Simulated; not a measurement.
The reference is MoSi$_{2}$ (space group I4/mmm, No. 139; relaxed with 0.1 eV smearing).

```
MoSi2
1.0
   -1.60839     1.60839     3.93729
    1.60839    -1.60839     3.93729
    1.60839     1.60839    -3.93729
Si Mo
2 1
Cartesian
  0.00000   0.00000   5.23599
  0.00000   0.00000   2.63858
  0.00000   0.00000   0.00000
```

Cartesian axes are those of the cell as printed.

All numbers come from PBE, no spin-orbit coupling.

Modification: uniaxial strain ε_xx = −2.00 %, all other strain components held at zero; the atoms relax in the strained cell.

Problem. Predict the stress tensor and what it implies for the stiffness.

Solution. Stress of the strained cell less that of the base (GPa, compression positive):
```
    8.2     0.0     0.0
    0.0     2.4     0.0
    0.0     0.0     1.9
```

Then −Δσ_ii/ε with ε = -0.0200 gives secant stiffness values (nonlinear terms included at this strain): C11 ≈ 411 GPa, C12 ≈ 121 GPa and C13 ≈ 96 GPa.

As a check, the harmonic strain energy −½ V₀ Δσ:ε is 7.0 meV/atom; the computed energy rise is 6.9 meV/atom.

Whether these cells are dynamically stable was not tested. The final runs are not spin-polarised.
